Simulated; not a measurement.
## Nearest-neighbour hop of Li vacancy in Li2Se (Fm-3m), charge state -1

Defect: Li vacancy in Li2Se (Fm-3m), charge state -1. Level of theory: PBE, PAW (plane waves to 420 eV).

96-site cell at the relaxed PBE lattice, the Γ point alone, smearing 0.01 eV, spin-restricted, no finite-size correction. No zero-point or tunnelling terms. The charge state is imposed; whether it is stable for some Fermi level was not computed. Forms of the defect that were not tried may lie lower.

Barriers: single points on a 2×2×2 k-point mesh shifted by half a step at the bands' geometries.

```json
[
 {"Route": "one Li atom jumps into the vacancy from a nearby Li site", "Start site over the lowest site run (eV)": "0.00", "Hop (Å)": "2.64", "Forward barrier (eV)": "0.30", "Backward barrier (eV)": "0.30", "Neighbours at the start": "4 Li at 3.01, Li at 3.18; 2 Se at 2.55, 2 Se at 2.70 Å", "Neighbours at the saddle": "2 Se at 2.37 Å", "Saddle order": "first order", "Forward, on the band's own sampling (eV)": "0.30"}
]
```

Paths come from nudged elastic bands with a climbing image.
